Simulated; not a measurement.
Y: response to strain

Consider Y in the hcp (Mg type) structure (space group P6_3/mmc, No. 194; a = 3.5943 Å, c = 5.6099 Å; relaxed with 0.1 eV smearing).

Strains are applied to the cell and any free atomic positions relax.

Level of theory: PBEsol (PAW; 420 eV plane waves; without spin-orbit coupling).

Candidates:
(a) isotropic strain −2.00 %
(b) isotropic strain −0.50 %
(c) isotropic strain +3.00 %

Notes on the quantities. energy relative to the base: free energy F.

Order them by energy relative to the base, highest first.

(c) isotropic strain +3.00 % (+32 meV/atom), (a) isotropic strain −2.00 % (+15 meV/atom), (b) isotropic strain −0.50 % (+0.9 meV/atom)

Whether these cells are dynamically stable was not tested. The final runs are not spin-polarised.
